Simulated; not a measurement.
A (0001) superlattice of 6 layers of AlN and 6 of Al0.875Ga0.125N (both in the wurtzite type), in-plane lattice that of AlN; the cell holds Al45N48Ga3 (the alloy is one fixed pattern in a 16-atom cell, repeated, and so ordered). The layers are 15.1 Å (AlN) and 15.2 Å (Al0.875Ga0.125N) thick, and the averaged potential energy of an electron has a slope of +1.1 MV/cm × e in AlN.

All values below come from PBE (plane waves to 420 eV, PAW). Scalar-relativistic, without spin–orbit coupling. Its k-point mesh 5×5×1, Fermi–Dirac width 0.01 eV.

Question: What slope does periodicity ask of Al0.875Ga0.125N, and what drop builds up across AlN?

Answer: The potential must return over a period, so the slope in Al0.875Ga0.125N is −(+1.1) × 15.1 / 15.2 = -1.1 MV/cm × e if the steps at the two interfaces cancel; the supercell shows -1.1. The drop across AlN is 0.17 eV.
